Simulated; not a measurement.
Input and output of a self-consistent single point for Ba₂H₃I (P3m1, 6 atoms in the cell) (unnamed code).

Level of theory: LDA (PW92), default PAW files made with PBE (plane waves; the unnamed code).

The change in words: lattice scaled by 0.98; basis.ecutwfc: 30.9 Ry → 10.7 Ry. Reference geometry:
```
CELL_PARAMETERS angstrom
      4.51372     0.00000     0.00000
     -2.25686     3.90899     0.00000
      0.00000     0.00000     8.07895
ATOMIC_POSITIONS crystal
  Ba 0.66667 0.33333 0.69091
  Ba 0.33333 0.66667 0.31528
  H  0.66667 0.33333 0.35610
  H  0.33333 0.66667 0.64390
  H  0.00000 0.00000 0.50000
  I  0.00000 0.00000 0.00000
```

Reference input (self-consistent single point, DFT, LDA (PW92), plane waves, default PAW files made with PBE): basis.ecutwfc = 30.9 Ry; kpoints.mp_grid.grid = 6 6 3; hamiltonian.xc = lda; hamiltonian.pseudopotentials = {kind: paw} (the program's default PAW files); scf.occupations.method = fixed. This run's input differs from it in these lines:

Unnamed-code input:
```diff
@@ -3,5 +3,5 @@
   lattice:
-    - [4.51371800, 0.00000000, 0.00000000]
-    - [-2.25685900, 3.90899500, 0.00000000]
-    - [0.00000000, 0.00000000, 8.07895200]
+    - [4.42344400, 0.00000000, 0.00000000]
+    - [-2.21172200, 3.83081500, 0.00000000]
+    - [0.00000000, 0.00000000, 7.91737300]
   atoms:
@@ -14,3 +14,3 @@
 basis:
-  ecutwfc: 30.9 Ry
+  ecutwfc: 10.7 Ry
 kpoints:
```

The program printed (abridged):

```
SCF iter   1: F=—  HF=-18882.804834 eV  |F-HF|=—  |Δ(HF+E_count)|=         —  Δρ=1.38e-1  dr2=1.37e1  ethr=1.77e-3  ⟨swp⟩=4.9  Hψ=1932  notcnv=0  defer=46
all-band conjugate gradients solve this SCF's bands
preconditioner: auto → Resta (q_TF=auto, 2.230 Å⁻¹)
SCF iter   2: F=—  HF=-18871.200183 eV  |F-HF|=—  |Δ(HF+E_count)|=    1.16e1  Δρ=5.70e-2  dr2=1.67e0  ethr=1.77e-3  ⟨swp⟩=3.0  Hψ=1242  notcnv=0  defer=56
   [... lines left out ...]
SCF iter   4: F=—  HF=-18869.717296 eV  |F-HF|=—  |Δ(HF+E_count)|=   3.30e-2  Δρ=4.43e-4  dr2=2.35e-4  ethr=2.18e-4  ⟨swp⟩=2.1  Hψ=671  notcnv=0  defer=64
SCF iter   5: F=—  HF=-18869.717053 eV  |F-HF|=—  |Δ(HF+E_count)|=   2.43e-4  Δρ=6.18e-5  dr2=1.13e-5  ethr=5.86e-7  ⟨swp⟩=2.0  Hψ=864  notcnv=0  defer=64
SCF iter   6: F=—  HF=-18869.717050 eV  |F-HF|=—  |Δ(HF+E_count)|=   3.54e-6  Δρ=1.96e-5  dr2=5.58e-7  ethr=2.83e-8  ⟨swp⟩=2.0  Hψ=636  notcnv=0  defer=30
SCF iter   7: F=-18869.717050 eV  HF=-18869.717050 eV  |F-HF|=2.57e-9  |Δ(HF+E_count)|=   1.97e-7  Δρ=3.41e-6  dr2=3.24e-8  ethr=2.50e-10  ⟨swp⟩=10.0  Hψ=2027  notcnv=0
SCF 1 converged in 7 iterations: F = -18869.717050 eV  dr2 = 3.24e-8
Free energy (F): -18869.717050 eV
Internal energy: -18869.717050 eV  (E = F + TS)
E sigma→0 (E₀):  -18869.717050 eV
Fermi energy:    7.366505 eV
--- Forces (eV/Å), atoms counted from 1 ---
  atom   1  Ba    -0.00000000     0.00000000     0.58864339
  atom   2  Ba     0.00000000    -0.00000000    -0.76023132
  atom   3  H      0.00000000    -0.00000000     0.01278644
  atom   4  H      0.00000000     0.00000000     0.07776418
  atom   5  H      0.00000000    -0.00000000     0.02899739
  atom   6  I      0.00000000    -0.00000000     0.05081155
--- Stress (GPa, compression-positive) ---
       -5.967757      -0.000000      -0.000000
       -0.000000      -5.967757       0.000000
       -0.000000       0.000000      -6.257323
  P = ⅓ Tr σ = -6.0643 GPa (-60.643 kbar)
  The stress holds the Pulay correction. Without it, at fixed plane waves, as pw.x and ABINIT print it: P = -467.9131 GPa
```

The run converged in 7 iterations. Against the reference run the free energy rises by 16.3 eV/atom, the pressure goes from -2.83 to -6.06 GPa, the largest force goes from 0.253 to 0.760 eV/Å and the gap on the mesh goes from 2.021 to 1.908 eV.

The starting cell comes from a database of computed structures (which also holds hypothetical and non-ambient phases and stackings), without a prior relaxation at this level. Its lattice was rescaled by up to half a per cent. One atom was moved a little off its site on purpose. For this run, on top of that: lattice scaled by 0.98. Spin-orbit coupling is off. The unnamed code's pressure includes its estimate of the finite-basis (Pulay) stress. Without the estimate this run gives -467.91 GPa. The cutoff of 10.7 Ry lies far below the one recommended for these files, so this run is not converged in the basis: the large rise in energy and the more negative pressure are errors of the small basis, not effects of the compression, which by itself would raise the pressure. The changes in forces and gap mix both causes.
